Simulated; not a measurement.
Cost and result by functional for the surface energy of the (110) surface of zinc-blende AlP in its 1x1 cell (cut with top plane Al + P, bottom plane Al + P), outermost plane spacing 1.95 Å in the ideal cut, in the program (plane waves, PAW). Single points on the PBE structure, on one kind of machine; costs are rough ratios of the slab run's core time (references not counted) to the cheapest single point. r2SCAN's cost holds its higher cutoff (500 against 420 eV). Differences are taken against HSE06 for comparison alone: no measured value is at hand, so the table doesn't rank accuracy. HSE06 ran on a coarser k-mesh, which lowers its cost and carries part of its shift.

Model: 14-atom slab, Al7P7, 11.7 Å thick at the start, 7x5x1 mesh, Fermi-Dirac 0.025 eV, dipole correction, all atoms relaxed; symmetry of the start imposed; no spin, no spin-orbit, no U. These notes are the PBE run's.

```
functional                     relative cost  surface energy (J/m²)  less HSE06 (J/m²)
-----------------------------  -------------  ---------------------  -----------------
LDA                                        1                   1.07               0.08
RPBE                                       1                   0.79              -0.20
PBEsol                                     1                   0.99               0.00
r2SCAN                                     2                   1.04               0.04
HSE06                                      9                   0.99               0.00
PBE (the relaxed run's value)              –                   0.90              -0.09
```

The values span 0.28 J/m², while the single points' costs differ by a factor of roughly 9. Differences are of unrounded values.

The program is a first-principles code.
